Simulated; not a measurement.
# CaF2, thickness series

The reference is CaF₂ in the fluorite structure (space group Fm-3m, No. 225; a = 5.511 Å). Axes: x, y, z lie along the cube axes.

Free-standing slabs (3 atom(s) a layer) normal to [111] with 15 Å of vacuum; in-plane cell held at bulk.

Method: Kohn–Sham DFT with the PBE functional, run with PAW and 420 eV plane waves, no SOC.

| variant | band gap | gap character | change of the spacing d23 from its bulk value of 0.795 Å | change of the spacing d12 from its bulk value of 0.795 Å |
|---|---|---|---|---|
| base | 7.14 eV | – | – | – |
| 1 layer | 6.18 eV | indirect, K–Γ (36 % along) → Γ | – | +3.4 % |
| 2 layers | 6.53 eV | indirect, Γ–M (83 % along) → Γ | +1.2 % | +2.2 % |
| 3 layers | 6.61 eV | indirect, M → Γ | +0.4 % | +2.2 % |
| 4 layers | 6.66 eV | indirect, M → Γ | +0.4 % | +2.0 % |
| 5 layers | 6.68 eV | indirect, M → Γ | +0.5 % | +2.2 % |
| 6 layers | 6.69 eV | indirect, M → Γ | +0.5 % | +2.2 % |

Semilocal Kohn–Sham gaps tend to fall short of experiment. Stability against distortions was not tested. k-point labels follow each cell's own Brillouin zone.
